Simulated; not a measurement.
Strongest site found for several adsorbates on rock-salt TiN (100) (N + Ti on top).

Host crystal: rock-salt TiN, a metal or without a clear band gap (PBE).

The numbers are results of PBE (plane waves to 420 eV, PAW), not measurements.

Counted are starts at which the adsorbate stayed whole and on top. Thin slabs; no dispersion, zero-point or thermal terms; negative values mean binding. At 18 Å² the cell is 6.0 × 3.0 Å, so the Al and Sc atoms form rows with neighbours 3.0 Å apart, and their energies include metal–metal bonding along the row.

```tsv
adsorbate, area an adsorbate	reference	bonded to	E_ads (eV)	shortest bond to the host (Å)
CO, 9 Å²	CO(g)	Ti	?	?
Al, 18 Å²	an atom of fcc Al	N + 4 Ti	?	1.96
Sc, 36 Å²	an atom of hcp Sc	N + 4 Ti	1.63	?
Sc, 18 Å²	an atom of hcp Sc	N + 4 Ti	0.73	2.08
La, 81 Å²	an atom of fcc La	N + 4 Ti	?	2.24
O, 36 Å²	½ O2(g)	Ti	-2.88	1.64
O, 81 Å²	½ O2(g)	Ti	-3.01	1.65
CO, 36 Å²	CO(g)	Ti	-0.66	2.15
OH, 9 Å²	H2O(g) − ½ H2(g)	Ti	-0.75	1.82
```

### Question
Some entries are withheld; supply them.

### Answer

- CO, 9 Å², E_ads (eV): -0.52
- CO, 9 Å², shortest bond to the host (Å): 2.17
- Al, 18 Å², E_ads (eV): 0.53
- Sc, 36 Å², shortest bond to the host (Å): 2.00
- La, 81 Å², E_ads (eV): 1.45
